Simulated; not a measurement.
# Effect of strain tensor (xx, yy, zz, yz, xz, xy) = (−1.06, −0.59, +1.24, −1.49, +0.50, −0.59) % on CdS

The reference is CdS in the zinc blende structure (space group F-43m, No. 216; a = 5.927 Å). Axes: x, y, z lie along the cube axes.

Now apply this change: the symmetric strain tensor [-0.0106 -0.0058 0.0050; -0.0058 -0.0059 -0.0149; 0.0050 -0.0149 0.0124]; the atoms relax in the strained cell.

All numbers come from an electronic-structure code, PBE, PAW, cutoff 420 eV, no SOC. k-mesh 10×10×10 (Γ-centred); smearing 0.05 eV (Fermi–Dirac).

The volume per atom shrinks by 0.12 Å³, from 26.02 Å³ to 25.90 Å³ and the space group goes from F-43m (No. 216) to P1 (No. 1). The shortest interatomic distance drops by 0.0075 Å to 2.559 Å and the energy goes up by 2.9 meV/atom. The pressure (mean of the normal stresses, compression positive) goes from zero to 2.1 kbar and the band gap drops by 0.05 eV to 0.99 eV. The gap character is still direct at Γ and the valence-band top at Γ (three highest levels, from the VBM) goes from 0.00, 0.00, 0.00 eV to 0.00, -0.03, -0.14 eV. The largest internal atomic displacement is 0.020 Å and the stress (xx, yy, zz, yz, xz, xy; compression positive) is (0.39, 0.31, -0.07, 0.77, -0.27, 0.32) GPa.

Final structure:

```
CELL_PARAMETERS angstrom
     -0.00252     2.90167     2.95590
      2.94672    -0.06149     3.01487
      2.91456     2.92849    -0.02934
ATOMIC_POSITIONS crystal
  S  0.75293 0.74479 0.74900
  Cd 0.99707 0.00521 0.00100
```

Cost of the whole job for the changed cell (relaxation, final SCF and bands): very roughly 4 core-minutes.

Whether these cells are dynamically stable was not tested. k-point labels follow each cell's own Brillouin zone.
